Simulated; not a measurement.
Start from Pd in the fcc (Cu type) structure (space group Fm-3m, No. 225; a = 3.876 Å). Axes: x, y, z lie along the cube axes.

Method: PBEsol, PAW, cutoff 420 eV, no spin-orbit coupling.

Strains are applied to the cell and any free atomic positions relax; under biaxial strain the out-of-plane vector relaxes too.

One change was made to it. Results:

```json
[
 {"quantity": "energy relative to the base (free energy F)", "base": "0 meV/atom", "after": "+1.3 meV/atom"},
 {"quantity": "shortest interatomic distance", "base": "2.741 Å", "after": "2.714 Å"},
 {"quantity": "pressure (mean of the normal stresses, compression positive)", "base": "0.0 GPa", "after": "0.1 GPa"}
]
```

Problem. Which change produced these results?
A. isotropic strain +4.76 %
B. biaxial strain +2.31 %, plane normal [111], relaxed out of plane
C. biaxial strain +4.20 %, plane normal [110], relaxed out of plane
D. tensor shear ε_yz = −0.60 %
E. tensor shear ε_yz = −0.96 %

Solution. E, tensor shear ε_yz = −0.96 %. For comparison, the shortest interatomic distance in the other runs: biaxial strain +4.20 %, plane normal [110], relaxed out of plane gives 2.649 Å; tensor shear ε_yz = −0.60 % gives 2.724 Å; biaxial strain +2.31 %, plane normal [111], relaxed out of plane gives 2.722 Å; isotropic strain +4.76 % gives 2.871 Å.

A biaxial case was relaxed in a doubled cell and then solved in the primitive one. Without a gap, meshes like the base's 21×21×21 leave anisotropic stresses uncertain by several tenths of a GPa, and small strain energies with them. No phonon test of stability was made. The final runs are not spin-polarised. Pd lies near a magnetic instability that expansion can trigger; it was not tested.
